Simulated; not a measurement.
Given:

```yaml
crystal:
  lattice:
    - [5.97824, 0.00000, 0.00000]
    - [-0.45952, 5.96055, 0.00000]
    - [0.00000, 0.00000, 3.57729]
  atoms:
    - { symbol: Os, position: [0.00000, 0.00000, 0.00000] }
    - { symbol: Cl, position: [0.27746, 0.27746, 0.00000] }
    - { symbol: Cl, position: [0.72254, 0.72254, 0.00000] }
    - { symbol: Cl, position: [0.17563, 0.82437, 0.50000] }
    - { symbol: Cl, position: [0.82437, 0.17563, 0.50000] }
```

Spin-polarised, with starting moments of sign Os+ Cl+ Cl+ Cl0 Cl0.

Computed with PBEsol (plane waves to 420 eV, PAW, no SOC). k-mesh 8×8×13 (Γ-centred); smearing 0.05 eV (Fermi–Dirac).

Q: What space group does the calculation give?

A: Cmmm (No. 65).

Q: Predict the band gap.

A: 0.24 eV.

Q: Predict the mean in-plane stress (compression positive).

A: 0.0 GPa.

Q: What is the computed smallest direct gap?

A: 0.51 eV.

Other magnetic orders, which the real material may have, were not ruled out. Spin-orbit coupling, missing from the scalar runs, can matter with Os. The cells carry an imposed strain or load. No phonon test of stability was made. Where the two band edges lie in opposite spin channels, the gap is a spin-flip gap. The cell was made from OsCl4 (space group Cmmm, No. 65; ferromagnetic; made of chains) by this change: biaxial strain +0.39 %, plane normal [001], relaxed out of plane. No dispersion term is included in the PBEsol runs. The zero or small gap of OsCl4 can change with the level of theory.

The program is a first-principles code.
